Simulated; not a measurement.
# Sn: pressure series

The parent structure is Sn in the diamond structure (space group Fd-3m, No. 227; a = 6.6554 Å).

Cell and atoms are relaxed at each pressure.

The values are results of PBE/PAW, scalar-relativistic without spin-orbit coupling, not measurements.

Only one of these has a band gap. Which?
(A) pressure 30 GPa
(B) pressure 7 GPa
(C) pressure 50 GPa
(D) pressure 75 GPa
(E) pressure −2 GPa

A, pressure 30 GPa. Computed: pressure 30 GPa: 0.08 eV; pressure 50 GPa: zero; pressure 75 GPa: zero; pressure −2 GPa: zero; pressure 7 GPa: zero

Load acts through the strain it causes; cell and atoms are relaxed under it. Whether these cells are dynamically stable was not tested. Real tin turns from the diamond structure to denser white tin already near ambient pressure; denser phases were not computed, so the compressed cells here are hypothetical. Spin-orbit coupling, left out here, splits the valence top of Sn and raises its upper part, which can close a gap as small as this one.
